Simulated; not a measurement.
Structure of amorphous Si24O49Ca (periodic cell):

```
CELL_PARAMETERS angstrom
     10.37421     0.00000     0.00000
      0.00000    10.37421     0.00000
      0.00000     0.00000    10.37421
ATOMIC_POSITIONS crystal
  Si 0.22876 0.44895 0.21287
  Si 0.87862 0.74181 0.71759
  Si 0.33451 0.40849 0.76692
  Si 0.13481 0.07261 0.59528
  Si 0.43904 0.24404 0.24213
  Si 0.71667 0.89184 0.33178
  Si 0.97261 0.81387 0.20608
  Si 0.59714 0.63929 0.42038
  Si 0.36709 0.22164 0.54083
  Si 0.24750 0.12948 0.86706
  Si 0.81244 0.41496 0.97006
  Si 0.03605 0.52994 0.11432
  Si 0.29777 0.65305 0.42701
  Si 0.63357 0.83719 0.87132
  Si 0.85174 0.01358 0.57043
  Si 0.20893 0.97167 0.11640
  Si 0.62104 0.46599 0.17715
  Si 0.74032 0.23696 0.75671
  Si 0.50501 0.06912 0.75541
  Si 0.12260 0.58026 0.67110
  Si 0.50348 0.96740 0.12454
  Si 0.56387 0.55099 0.91060
  Si 0.76798 0.48772 0.57018
  Si 0.17017 0.89921 0.37536
  O  0.41563 0.21171 0.39356
  O  0.81705 0.27707 0.89173
  O  0.20093 0.01658 0.27063
  O  0.58163 0.93125 0.75356
  O  0.95955 0.47132 0.99079
  O  0.19498 0.54488 0.08954
  O  0.55788 0.34276 0.24681
  O  0.02258 0.84826 0.35251
  O  0.84228 0.44903 0.44246
  O  0.78605 0.79626 0.84119
  O  0.04988 0.45692 0.61875
  O  0.20748 0.65247 0.55363
  O  0.19013 0.08727 0.00879
  O  0.06825 0.42010 0.23374
  O  0.02949 0.69360 0.74271
  O  0.68745 0.76912 0.42541
  O  0.52912 0.52069 0.06121
  O  0.98798 0.09431 0.53938
  O  0.46989 0.45928 0.82731
  O  0.19157 0.94411 0.52451
  O  0.44093 0.10331 0.61465
  O  0.58151 0.92820 0.25738
  O  0.75687 0.41032 0.11805
  O  0.30981 0.31848 0.18509
  O  0.07850 0.87830 0.10375
  O  0.44879 0.67872 0.44906
  O  0.20894 0.19743 0.53287
  O  0.37612 0.35675 0.62060
  O  0.81122 0.61854 0.65153
  O  0.15074 0.07423 0.75159
  O  0.76918 0.00392 0.43479
  O  0.88781 0.87211 0.62573
  O  0.47480 0.12346 0.14747
  O  0.71658 0.51211 0.89143
  O  0.62086 0.53276 0.53070
  O  0.59484 0.19098 0.79950
  O  0.54940 0.70360 0.87601
  O  0.74665 0.36006 0.66355
  O  0.62844 0.58520 0.27600
  O  0.59908 0.92069 0.00503
  O  0.27109 0.28441 0.84696
  O  0.28175 0.51817 0.34281
  O  0.79179 0.10757 0.68132
  O  0.35578 0.90860 0.10167
  O  0.25823 0.77636 0.33730
  O  0.38596 0.05573 0.85707
  O  0.82327 0.86602 0.21453
  O  0.23693 0.53071 0.77195
  O  0.96858 0.66005 0.16924
  Ca 0.01454 0.34412 0.45087
```

Methods: PBE, scalar-relativistic without spin-orbit coupling; r2SCAN, scalar-relativistic without spin-orbit coupling; HSE06, scalar-relativistic without spin-orbit coupling. Neutral PBE cell, which sets geometry, pressure and energy: sampling: a 2×2×2 Γ-centred mesh; Fermi-Dirac width 0.02 eV; no spin polarisation. Exact exchange is cut at the faces of this 10 Å cell, which leaves hybrid gaps a finite-size error.

A CHGNet melt-quench gave the starting glass, which DFT then relaxed. O atoms were pushed apart during the dynamics, to hinder bonds among them. The hot cell started wider than the set density and was brought back towards it in steps. It is the lowest in DFT energy of 2 quenches. It is a model cell: composition and starting density were chosen by hand, and all elements were melted together. No dispersion term was used. The simulated quench is rapid and tends to freeze in more defects than a deposited or slowly cooled glass has. Values belong to this one cell and scatter from quench to quench. The volume was held where the preparation left it.

Q: Give the pressure, the energy against reference phases and the spacing of the highest filled and lowest empty levels.

A: 
```yaml
Pressure on a 2×2×2 Γ-centred mesh: -1.68 GPa
Largest force and stress component on that mesh (the relaxation ran on the zone centre alone): 0.03 eV/Å and 2.4 GPa
Energy relative to alpha cristobalite + rock-salt CaO (lowest mix at this level among the phases computed, not always the ambient ones): 0.099 eV/atom
Level gap on a 2×2×2 Γ-centred mesh (PBE): 3.63 eV
Level gap at the zone centre (PBE): 3.63 eV
Level gap at the zone centre (r2SCAN): 4.24 eV
Level gap at the zone centre (HSE06): 5.28 eV
Distance between the nearest levels spread over more than a fifth of the atoms or a third of the atoms of their main element (six at least) (PBE, zone centre): 5.35 eV
```

Q: At PBE and the zone centre, how localised are the states just below and above the Fermi level (participation number: the atoms over which a state spreads)?

A: The highest filled state is spread over 3.0 atoms' worth, largest on O33, with weights by element (charge in smoothed Voronoi cells) O 0.94, Si 0.04, Ca 0.02. The lowest empty state is spread over 63.4 atoms' worth, largest on O49, with weights by element (charge in smoothed Voronoi cells) O 0.69, Si 0.28, Ca 0.02.

At PBE the levels at the filled edge of the gap are localised (band-tail or defect states), and the nearest spread-out levels lie 5.3 eV apart at the zone centre.

Cut-offs for bonds: Si-Si 2.60 Å, Si-O 1.90 Å, Si-Ca 3.16 Å, O-O 1.58 Å, O-Ca 2.90 Å, Ca-Ca 3.87 Å. Two cations that share two anions don't count as bonded, nor two that share one unless they lie closer than Si-Si 2.38 Å, Si-Ca 3.07 Å, Ca-Ca 3.77 Å.

Added carriers, by PBE, scalar-relativistic without spin-orbit coupling on the zone centre alone. Charged cells keep the cell fixed and stand in a uniform background, with no image correction, at a width of 0.01 eV; where the count is odd the moment is locked at 1 μB, unless the neutral cell bore moments. Each starts from the undistorted neutral geometry alone. PBE's self-interaction favours spread-out carriers, so it can miss traps that a hybrid finds.

Q: What happens at PBE when the cell takes an extra electron and the atoms relax?

A: Relaxation lowers the charged cell by 0.02 eV. The largest moves are O49 0.02 Å, O46 0.02 Å, Si7 0.02 Å, O71 0.02 Å. The level that holds the added charge spreads over 63.6 atoms' worth, most on O49 (weight 0.02): a carrier spread over the cell. No bond crosses its cut-off with a change of over 0.15 Å (metal-metal contacts aside). Made neutral again at that geometry, the cell lies +0.02 eV from the neutral start.

Q: What happens at PBE when the cell takes a hole and the atoms relax?

A: Relaxation lowers the charged cell by 0.88 eV. The largest moves are O33 0.61 Å, O59 0.38 Å, O53 0.23 Å, O50 0.23 Å. The level that was emptied spreads over 2.8 atoms' worth, most on O33 (weight 0.45): a localised (trapped) carrier, which neighbours of that atom can share. No bond crosses its cut-off with a change of over 0.15 Å (metal-metal contacts aside). Made neutral again at that geometry, the cell lies +1.46 eV from the neutral start.
